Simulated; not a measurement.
Energy of hypothetical C49 WSi2 (ZrSi2 type, space group No. 63) less that of C11b WSi2, by level of theory

No measured value is used here.

| level (code) | value (meV/atom) |
|---|---|
| PBE | … |
| PBEsol | 446 |
| PBE-D3(BJ) | 460 |

**Question.** Fill in the missing entries.

**Answer.** 
- PBE, value (meV/atom): 411

Density-functional levels without +SOC have no spin–orbit coupling. Each level is taken at its own relaxed cell. The program's density-functional and Hartree–Fock values are scalar-relativistic unless marked +SOC, with PAW data made under PBE.
